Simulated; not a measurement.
For LuH2 (Fm-3m), PBEsol, DFPT electron-phonon coupling, linearised Boltzmann equation gives a transport coupling λ_tr = 0.347 and a Drude plasma energy ħω_p = 5.13 eV.

Task: Estimate the resistivity at 300 K from the high-temperature formula ρ = 2π λ_tr k_B T / (ħ ε₀ ω_p²), and say how the full Boltzmann solution compares.

Result: The scattering rate is 1/τ = 2π λ_tr k_B T/ħ = 8.56e13 s⁻¹ and ω_p = 7.79e15 s⁻¹, so ρ ≈ 15.9 μΩ·cm. The Boltzmann solution gives 11.7 μΩ·cm, 0.74 times the estimate; it lies lower because k_BT is not large against the phonon energies and the solution lets the distribution adjust.

A metal at this level (no band gap). Only scattering by harmonic phonons is included (no impurities, grain boundaries, electron-electron scattering or thermal expansion). Spin-orbit coupling is left out, which matters with elements this heavy. The self-energy correction of the phonons between q points moved λ by 2 %. The run warned that the eigensolver left some states short of its tolerance. Halving the electron mesh (28x28x28) moves the resistivity by up to 2 % at 300 K, the coupling by up to 2 %. Smearing 0.20 eV; phonons on a 5x5x5 q mesh, which this run doesn't test.

Formula and space group known from diffraction (Crystallography Open Database), not checked to be the room-temperature form: LuH2 (Fm-3m).
